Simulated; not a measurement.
We look at the surface energy of the Au(111) slab, the mean of its two faces. Reaction: 18 Au (fcc) → cell A.

A: a slab of Au (fcc, Fm-3m) cut along (111), 18 atoms, hexagonal cell of 2.94 Å (7.5 Å²), symmetry P-3m1 within 0.02 Å, 40.8 Å thick under 16 Å of vacuum, in-plane vectors held at the crystal's; planes from bottom to top: Au × 18; all atoms within 0.5 Å of the crystal's sites, in a cell too small to show a reconstruction; spin state with PBE: run without spin.

Setting: static, neutral cells (PAW) whose structures rest at the PBE level. The program runs with its default PAW set. Other levels take these structures. The lattices are those relaxed with PBE, so at other levels the solids can be strained, which adds to the spread. No level here includes a dispersion term: those computed beside PBE (D3(BJ)) and r2SCAN (D4) are taken off, and the other levels were run without one. Spin-orbit coupling is left out.

Measured surface energy, not of this face alone: 1.50 J/m² (liquid surface tension extrapolated to 0 K by a phenomenological method; average over faces; as tabulated in Patra and co-workers, 2017, arXiv:1702.08515). It is no value for one ideal face, so it sets the scale and ranks no level.

### Question
What do the levels (PBE, LDA, PBEsol, RPBE, r2SCAN) give beside the measured value?

### Answer
```
Functional  computed (J/m²)  computed less measured
----------  ---------------  ----------------------
PBE                    0.74                   -0.76
LDA                    1.22                   -0.28
PBEsol                 1.06                   -0.44
RPBE                   0.52                   -0.98
r2SCAN                 0.93                   -0.57
```

The levels shown span 0.70 J/m², from RPBE (0.52) to LDA (1.22).
